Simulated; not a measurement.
Unnamed-code run on FeCo (Pm-3m, 2 atoms in the cell): self-consistent single point

Method: PBE (plane waves, PAW; the unnamed code).

Input:

Unnamed-code input:
```yaml
# FeCo
crystal:
  lattice:
    - [2.85322500, 0.00000000, 0.00000000]
    - [0.00000000, 2.85322500, 0.00000000]
    - [0.00000000, 0.00000000, 2.85322500]
  atoms:
    - { symbol: Fe, position: [0.00000000, 0.00000000, 0.00000000], spin: 4.0 }
    - { symbol: Co, position: [0.50000000, 0.50000000, 0.50000000], spin: 3.0 }
basis:
  ecutwfc: 420.0
kpoints:
  mp_grid:
    grid: [12, 12, 12]
hamiltonian:
  xc: pbe
  pseudopotentials:
    kind: paw
magnetization:
  spin_polarized: true
scf:
  occupations:
    method: gaussian
    width: 0.1
output:
  forces: true
  eigenvalues: true
  stress: true
```

Output, abridged:

```
WARN dft: RAYON_NUM_THREADS=1 ignored (pool sized by the plan → 1); use --threads N
Pseudopotentials: kind: paw
Pseudopotential: Fe, paw, valence charge 16
Pseudopotential: Co, paw, valence charge 17
Crystal: 2 atoms, lattice volume = 23.228 Å³
Basis set: ecut = 420 eV, 461 PW (Γ), exchange–correlation on 40×40×40 points (8 copies of the dense FFT grid, shifted against one another)
Bands: 24, of which v1, the nominal top of the filled ones, is band 17 counted from 1 (16 counted from 0)
Symmetry: 48 space group operations
Space group: Pm-3m (ITA 221), of the structure as read, at distance tolerance 2.9e-5 Å
Magnetic group: BNS 221.92 (UNI 1594), of the structure as read, at distance tolerance 2.9e-5 Å
k-points: 84 of 1728
Initial density: superposition of atomic densities (chi_scale 0.1, normalization cell)
Starting moments: Σ|m| = 7 μB on 2 of 2 sites
Initial wavefunctions: pseudopotential atomic-orbital guess
Eigensolver: davidson
Functional: x = pbe(κ = 0.804, μ = 0.2195149727645171), c = pbe(β = 0.06672455060314922)
SCF iter   1: F=—  HF=-9606.620562 eV  |F-HF|=—  |Δ(HF+E_count)|=         —  Δρ=1.46e-1 (↑1.46e-1 ↓5.81e-2)  dr2=2.04e0  dr2_m=1.86e0  M=4.833 μB ∫|m|=4.933 μB  β_m=0.30  ethr=3.10e-3  ⟨swp⟩=4.9  Hψ=14643  notcnv=0
Mixer restart at iter 1: flushing history
all-band conjugate gradients solve this SCF's bands
preconditioner: auto → none
SCF iter   2: F=—  HF=-9605.897100 eV  |F-HF|=—  |Δ(HF+E_count)|=   7.23e-1  Δρ=7.42e-2 (↑7.42e-2 ↓5.58e-2)  dr2=2.42e-1  dr2_m=8.38e-1  M=4.821 μB ∫|m|=4.955 μB  β_m=0.47  ethr=3.10e-3  ⟨swp⟩=2.4  Hψ=7111  notcnv=0  defer=313
SCF iter   3: F=—  HF=-9606.595039 eV  |F-HF|=—  |Δ(HF+E_count)|=   6.98e-1  Δρ=4.54e-2 (↑4.54e-2 ↓2.72e-2)  dr2=3.94e-1  dr2_m=1.65e-1  M=4.649 μB ∫|m|=4.860 μB  β_m=0.46  ethr=7.33e-4  ⟨swp⟩=2.6  Hψ=7601  notcnv=0  defer=313
SCF iter   4: F=—  HF=-9606.724601 eV  |F-HF|=—  |Δ(HF+E_count)|=   1.30e-1  Δρ=3.82e-2 (↑2.00e-2 ↓3.82e-2)  dr2=4.79e-1  dr2_m=5.50e-2  M=4.586 μB ∫|m|=4.820 μB  β_m=0.36  ethr=7.33e-4  ⟨swp⟩=3.1  Hψ=8380  notcnv=0  defer=313
SCF iter   5: F=—  HF=-9606.760322 eV  |F-HF|=—  |Δ(HF+E_count)|=   3.57e-2  Δρ=8.65e-3 (↑3.11e-3 ↓8.65e-3)  dr2=1.92e-2  dr2_m=2.39e-3  M=4.556 μB ∫|m|=4.818 μB  β_m=0.68  ethr=7.33e-4  ⟨swp⟩=2.3  Hψ=6035  notcnv=0  defer=313
SCF iter   6: F=—  HF=-9606.773446 eV  |F-HF|=—  |Δ(HF+E_count)|=   1.31e-2  Δρ=2.04e-3 (↑2.04e-3 ↓1.17e-3)  dr2=1.27e-4  dr2_m=5.11e-4  M=4.548 μB ∫|m|=4.814 μB  β_m=0.67  ethr=5.83e-5  ⟨swp⟩=2.0  Hψ=8692  notcnv=0  defer=311
SCF iter   7: F=—  HF=-9606.773380 eV  |F-HF|=—  |Δ(HF+E_count)|=   6.67e-5  Δρ=7.09e-4 (↑7.09e-4 ↓4.94e-4)  dr2=1.63e-4  dr2_m=8.16e-6  M=4.546 μB ∫|m|=4.814 μB  β_m=0.77  ethr=3.86e-7  ⟨swp⟩=2.0  Hψ=5342  notcnv=0  defer=311
SCF iter   8: F=—  HF=-9606.773417 eV  |F-HF|=—  |Δ(HF+E_count)|=   3.68e-5  Δρ=3.78e-4 (↑8.51e-5 ↓3.78e-4)  dr2=1.60e-5  dr2_m=1.06e-5  M=4.547 μB ∫|m|=4.814 μB  β_m=0.89  ethr=3.86e-7  ⟨swp⟩=2.0  Hψ=6815  notcnv=0  defer=311
SCF iter   9: F=—  HF=-9606.773415 eV  |F-HF|=—  |Δ(HF+E_count)|=   1.96e-6  Δρ=2.33e-5 (↑2.33e-5 ↓2.15e-5)  dr2=1.85e-7  dr2_m=4.03e-8  M=4.547 μB ∫|m|=4.814 μB  β_m=0.87  ethr=4.84e-8  ⟨swp⟩=2.1  Hψ=5371  notcnv=0  defer=311
SCF iter  10: F=—  HF=-9606.773415 eV  |F-HF|=—  |Δ(HF+E_count)|=   1.40e-8  Δρ=7.33e-6 (↑5.95e-6 ↓7.33e-6)  dr2=2.13e-8  dr2_m=1.48e-9  M=4.547 μB ∫|m|=4.814 μB  β_m=0.91  ethr=5.61e-10  ⟨swp⟩=2.2  Hψ=5842  notcnv=0  defer=311
SCF iter  11: F=-9606.773415 eV  HF=-9606.773415 eV  |F-HF|=9.46e-10  |Δ(HF+E_count)|=  6.58e-10  Δρ=1.82e-6 (↑6.66e-7 ↓1.82e-6)  dr2=9.59e-10  dr2_m=9.49e-11  M=4.547 μB ∫|m|=4.814 μB  ethr=6.46e-11  ⟨swp⟩=5.4  Hψ=14594  notcnv=0
SCF 1 converged in 11 iterations: F = -9606.773415 eV  dr2 = 9.59e-10
SCF converged after 11 iterations
Magnetization: 4.5467 μB (18.7734 up, 14.2266 down)
Absolute magnetization: 4.8147 μB (∫|ρ↑−ρ↓|, with the PAW one-centre terms)
Spin contamination: 0.0816 ħ² per cell (⟨S²⟩ above its minimum at these occupations)
Per-site moments (μB) at R_I (Å): [(2.8200616306101964, 1.0192731997440527), (1.8323375643348652, 1.0192731997440527)]
Free energy (F): -9606.773415 eV
Harris-Foulkes:  -9606.773415 eV  (|F-HF|=9.46e-10)
Internal energy: -9606.768156 eV  (E = F + TS)
E sigma→0 (E₀):  -9606.770785 eV
Entropy (-TS):   -0.005259 eV (-2.629 meV/atom)
Fermi energy:    18.176289 eV
--- Per-component energies (eV) ---
  E_band       = -487.044654
  E_kinetic    = 800.139803
  E_local      = -5023.135948  (includes V_loc(G=0)·N_el)
  E_nonlocal   = 674.698316
  E_hartree    = 2102.580046
  E_xc         = -275.887781
  E_vxc        = -355.612629  (∫ρ·V_xc dr)
  E_paw        = -2882.323877  (= ΣΔE_a)
  E_vpaw       = -788.294454  (= ΣTr[D̂ρ^β])
  E_aug_tail   = 0.000768  (compensation charges beyond the density's cutoff)
  E_ewald      = -5002.839483
  E_smearing   = -0.005259  (= −TS)
  E_closure    = 0.000000  (closes the sum)
  Σ components = -9606.773415   (vs F -9606.773415, Δ=0.00e0)
--- Forces (eV/Å), atoms counted from 1 ---
  atom   1  Fe    -0.00000000    -0.00000000    -0.00000000
  atom   2  Co     0.00000000    -0.00000000    -0.00000000
  max |Σ_I F_I| component: 9.72e-29 eV/Å
--- Stress (GPa, compression-positive) ---
       -1.744533       0.000000       0.000000
        0.000000      -1.744533       0.000000
        0.000000       0.000000      -1.744533
  P = ⅓ Tr σ = -1.7445 GPa (-17.445 kbar)
  The stress holds the Pulay correction. Without it, at fixed plane waves, as pw.x and ABINIT print it: P = -1.8880 GPa
--- Band table (eV; the first three rows and the last of 168) ---
  k-point 0 ↑: bands = ["-78.3009", "-70.8329", "-41.5391", "-41.5391", "-41.5391", "-36.8341", "-36.8341", "-36.8341", "9.0721", "12.7590", "12.7590", "15.0511", "15.0511", "15.0511", "16.1315", "16.1315", "17.2396", "17.2396", "17.2396", [...]
  k-point 1 ↑: bands = ["-78.3007", "-70.8326", "-41.5415", "-41.5388", "-41.5388", "-36.8383", "-36.8340", "-36.8340", "9.2128", "12.8152", "12.8158", "15.0503", "15.0503", "15.0869", "16.0750", "16.1539", "17.1332", "17.1332", "17.2012", [...]
  k-point 2 ↑: bands = ["-78.3001", "-70.8318", "-41.5478", "-41.5378", "-41.5378", "-36.8495", "-36.8338", "-36.8338", "9.6266", "12.9694", "12.9806", "15.0534", "15.0534", "15.1922", "15.9084", "16.2186", "16.8518", "16.8518", "17.0888", [...]
  k-point 83 ↓: bands = ["-76.0402", "-67.5143", "-39.3736", "-39.3736", "-39.3736", "-33.6620", "-33.6620", "-33.6620", "15.5172", "15.5172", "15.5172", "15.9094", "15.9094", "15.9094", "18.8097", "18.8097", "19.6897", "19.6897", "26.4344", [...]
```

The run converged in 11 iterations.

The starting cell comes from a database of computed structures (which also holds hypothetical and non-ambient phases and stackings), without a prior relaxation at this level. Its lattice was rescaled by up to half a per cent. The magnetic order is the one reached from the typed start; others were not searched systematically. The unnamed code's pressure includes its estimate of the finite-basis (Pulay) stress.
